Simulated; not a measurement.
# Hypothetical Fm-3m WSe2, pressure series

Base system: WSe$_{2}$ (space group Fm-3m, No. 225; ferromagnetic; a hypothetical phase, not in the database extracts checked).

Space group Fm-3m (No. 225); a = 6.2658 Å, b = 6.2658 Å, c = 6.2658 Å, α = 90.00°, β = 90.00°, γ = 90.00°

```tsv
atom	site	symmetry	x	y	z
W	4a	m-3m	0.0000	0.0000	0.0000
Se	8c	-43m	0.2500	0.2500	0.2500
```
(The calculation used a cell of 3 atoms; values per cell refer to that cell.)

Cell and atoms are relaxed at each pressure.

Levels (PAW): PBE (420 eV, no SOC); r2SCAN (500 eV, spin-orbit coupling left out).

The base cell above is that of PBE; each level relaxes its own structures.

```csv
case,"largest site moment, PBE","largest site moment, r2SCAN"
pressure −2 GPa,1.32 μB,1.47 μB
pressure −1 GPa,1.31 μB,1.45 μB
pressure 1.8 GPa,1.26 μB,1.39 μB
pressure 4.2 GPa,1.22 μB,1.36 μB
pressure 9 GPa,1.12 μB,1.30 μB
pressure 18 GPa,0.84 μB,1.22 μB
```

PBE lies below r2SCAN in every row, by about 0.1 μB to 0.4 μB. They put the cases in the same order.

The magnetic state is the one reached from the starting moments; the real material's order can differ, and small cells can't hold many antiferromagnetic ones. Load acts through the strain it causes; cell and atoms are relaxed under it. Whether these cells are dynamically stable was not tested. Competing high-pressure phases were not computed. At 18 GPa the W moment in PBE fell from its starting value of 1.4 μB to 0.84 μB, but did not vanish.
